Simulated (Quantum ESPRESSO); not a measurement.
## Quantum ESPRESSO run on YSF (P4/nmm, 6 atoms in the cell): self-consistent single point

Method: PBEsol, SSSP 1.1.2 efficiency (PBE) pseudopotentials (plane waves; Quantum ESPRESSO 7.5).

This input was run:

```fortran
&CONTROL
  calculation = 'scf'
  prefix = 'scf'
  outdir = './tmp'
  pseudo_dir = './'
  tprnfor = .true.
  tstress = .true.
/
&SYSTEM
  ibrav = 0
  nat = 6
  ntyp = 3
  ecutwfc = 40
  ecutrho = 320
  occupations = 'fixed'
  nbnd = 32
  input_dft = 'pbesol'
/
&ELECTRONS
  conv_thr = 1.0d-10
/
ATOMIC_SPECIES
Y     88.9058  Y_pbe_v1.uspp.F.UPF
S     32.0600  s_pbe_v1.4.uspp.F.UPF
F     18.9984  f_pbe_v1.4.uspp.F.UPF
ATOMIC_POSITIONS {alat}
Y     0.00000000    0.50000000    0.41113926
Y     0.50000000    0.00000000    1.39821365
S     0.00000000    0.50000000    1.16806396
S     0.50000000    0.00000000    0.64128895
F     0.00000000    0.00000000    0.00000000
F     0.50000000    0.50000000    0.00000000
K_POINTS {automatic}
6 6 4  0 0 0
CELL_PARAMETERS {angstrom}
   3.76468900     0.00000000     0.00000000
   0.00000000     3.76468900     0.00000000
   0.00000000     0.00000000     6.81165100
```

The program printed (abridged):

```
     Message from routine setup:
     using ibrav=0 with symmetry is DISCOURAGED, use correct ibrav instead
     G-vector sticks info
     --------------------
     sticks:   dense  smooth     PW     G-vecs:    dense   smooth      PW
     Sum        1305     657    193                63001    22315    3749

     bravais-lattice index     =            0
     lattice parameter (alat)  =       7.1142  a.u.
     unit-cell volume          =     651.4892 (a.u.)^3
     number of atoms/cell      =            6
     number of atomic types    =            3
     number of electrons       =        48.00
     number of Kohn-Sham states=           32
     kinetic-energy cutoff     =      40.0000  Ry
     charge density cutoff     =     320.0000  Ry
     scf convergence threshold =      1.0E-10
     mixing beta               =       0.7000
     number of iterations used =            8  plain     mixing
     Exchange-correlation= PBESOL
                           (   1   4  10   8   0   0   0)

     crystal axes: (cart. coord. in units of alat)
               a(1) = (   1.000000   0.000000   0.000000 )
               a(2) = (   0.000000   1.000000   0.000000 )
               a(3) = (   0.000000   0.000000   1.809353 )

     reciprocal axes: (cart. coord. in units 2 pi/alat)
               b(1) = (  1.000000  0.000000  0.000000 )
               b(2) = (  0.000000  1.000000  0.000000 )
               b(3) = (  0.000000  0.000000  0.552684 )

     ./Y_pbe_v1.uspp.F.UPF
     Pseudo is Ultrasoft + core correction, Zval = 11.0
     Using radial grid of  885 points,  6 beta functions with:
     Q(r) pseudized with  6 coefficients,  rinner =    1.200   1.200   1.200
                                                       1.200   1.200

     ./s_pbe_v1.4.uspp.F.UPF
     Pseudo is Ultrasoft + core correction, Zval =  6.0
     Using radial grid of  907 points,  6 beta functions with:
     Q(r) pseudized with  8 coefficients,  rinner =    1.300   1.300   1.300
                                                       1.300   1.300

     ./f_pbe_v1.4.uspp.F.UPF
     Pseudo is Ultrasoft, Zval =  7.0
     Using radial grid of  799 points,  4 beta functions with:
     Q(r) pseudized with  8 coefficients,  rinner =    0.950   0.950   0.950

     atomic species   valence    mass     pseudopotential
     Y                11.00    88.90580     Y ( 1.00)
     S                 6.00    32.06000     S ( 1.00)
     F                 7.00    18.99840     F ( 1.00)

     16 Sym. Ops., with inversion, found ( 8 have fractional translation)

   Cartesian axes

     site n.     atom                  positions (alat units)
         1        Y      tau(   1) = (   0.0000000   0.5000000   0.4111393  )
         2        Y      tau(   2) = (   0.5000000   0.0000000   1.3982136  )
         3        S      tau(   3) = (   0.0000000   0.5000000   1.1680640  )
         4        S      tau(   4) = (   0.5000000   0.0000000   0.6412889  )
         5        F      tau(   5) = (   0.0000000   0.0000000   0.0000000  )
         6        F      tau(   6) = (   0.5000000   0.5000000   0.0000000  )

     number of k points=    30
                       cart. coord. in units 2pi/alat
        k(    1) = (   0.0000000   0.0000000   0.0000000), wk =   0.0138889
        k(    2) = (   0.0000000   0.0000000   0.1381709), wk =   0.0277778
        k(    3) = (   0.0000000   0.0000000  -0.2763419), wk =   0.0138889
   [... 27 lines left out ...]

     Dense  grid:    63001 G-vectors     FFT dimensions: (  48,  48,  75)

     Smooth grid:    22315 G-vectors     FFT dimensions: (  30,  30,  54)

     Initial potential from superposition of free atoms

     starting charge      47.9910, renormalised to      48.0000

     negative rho (up, down):  8.825E-02 0.000E+00

     Self-consistent Calculation

     iteration #  1     ecut=    40.00 Ry     beta= 0.70
     Davidson diagonalization with overlap
     ethr =  1.00E-02,  avg # of iterations =  2.8

     Threshold (ethr) on eigenvalues was too large:
     Diagonalizing with lowered threshold

     Davidson diagonalization with overlap
     ethr =  8.52E-04,  avg # of iterations =  1.2

     negative rho (up, down):  8.976E-02 0.000E+00

     total energy              =    -320.35997846 Ry
     estimated scf accuracy    <       0.40014881 Ry

     iteration #  2     ecut=    40.00 Ry     beta= 0.70
     Davidson diagonalization with overlap
     ethr =  8.34E-04,  avg # of iterations =  3.0

     negative rho (up, down):  9.038E-02 0.000E+00

     total energy              =    -320.45339894 Ry
     estimated scf accuracy    <       0.38072190 Ry

     iteration #  3     ecut=    40.00 Ry     beta= 0.70
     Davidson diagonalization with overlap
     ethr =  7.93E-04,  avg # of iterations =  2.0

     negative rho (up, down):  9.078E-02 0.000E+00

     total energy              =    -320.52997019 Ry
     estimated scf accuracy    <       0.00585767 Ry

   [... 6 blocks of this kind left out ...]

     iteration # 10     ecut=    40.00 Ry     beta= 0.70
     Davidson diagonalization with overlap
     ethr =  2.74E-11,  avg # of iterations =  4.5

     negative rho (up, down):  9.115E-02 0.000E+00

     total energy              =    -320.53332823 Ry
     estimated scf accuracy    <          2.2E-09 Ry

     iteration # 11     ecut=    40.00 Ry     beta= 0.70
     Davidson diagonalization with overlap
     ethr =  4.58E-12,  avg # of iterations =  2.3

     negative rho (up, down):  9.115E-02 0.000E+00

     End of self-consistent calculation

          k = 0.0000 0.0000 0.0000 (  2785 PWs)   bands (ev):

   -32.0639 -32.0456 -14.8511 -13.7541 -12.0360 -12.0206 -12.0206 -11.9694
   -11.9694 -11.5676  -2.3216  -1.4100   3.4108   3.4108   3.8248   3.9657
     5.2490   5.2490   6.7389   8.0692   8.0692   9.5313   9.7584   9.7584
    10.9495  12.7425  13.4402  13.4853  13.9445  14.0720  15.1014  15.3705

          k = 0.0000 0.0000 0.1382 (  2770 PWs)   bands (ev):

   -32.0629 -32.0466 -14.8492 -13.7541 -12.0721 -12.0170 -12.0170 -11.9731
   -11.9731 -11.5302  -2.3854  -1.3190   3.4128   3.4128   3.7020   3.9613
     5.2362   5.2362   6.9564   8.1170   8.1170   9.1430   9.7253   9.7253
    11.1545  12.4410  13.5063  13.6660  13.8637  14.6835  15.1448  15.1448

   [... 28 blocks of this kind left out ...]

     highest occupied, lowest unoccupied level (ev):     9.7584   10.9495

!    total energy              =    -320.53332823 Ry
     estimated scf accuracy    <          5.2E-11 Ry

     The total energy is the sum of the following terms:
     one-electron contribution =     -79.76173726 Ry
     hartree contribution      =      65.46249129 Ry
     xc contribution           =     -78.92121009 Ry
     ewald contribution        =    -227.31287217 Ry

     convergence has been achieved in  11 iterations

     negative rho (up, down):  9.115E-02 0.000E+00

     Forces acting on atoms (cartesian axes, Ry/au):

     atom    1 type  1   force =     0.00000000    0.00000000   -0.00039005
     atom    2 type  1   force =     0.00000000    0.00000000    0.00039005
     atom    3 type  2   force =     0.00000000    0.00000000   -0.00502297
     atom    4 type  2   force =     0.00000000    0.00000000    0.00502297
     atom    5 type  3   force =     0.00000000    0.00000000    0.00000000
     atom    6 type  3   force =     0.00000000    0.00000000    0.00000000

     Total force =     0.007125     Total SCF correction =     0.000018

     negative rho (up, down):  9.115E-02 0.000E+00
          total   stress  (Ry/bohr**3)                   (kbar)     P=      -23.70
  -0.00016231   0.00000000   0.00000000          -23.88        0.00        0.00
   0.00000000  -0.00016231   0.00000000            0.00      -23.88        0.00
   0.00000000   0.00000000  -0.00015870            0.00        0.00      -23.34

   JOB DONE.
```

The run converged in 11 iterations.

The starting cell comes from a database of computed structures (which also holds hypothetical and non-ambient phases and stackings), without a prior relaxation at this level. Its lattice was rescaled by a random factor within 2.5 % of one.

Cost on one core of a shared machine: roughly 90 s.
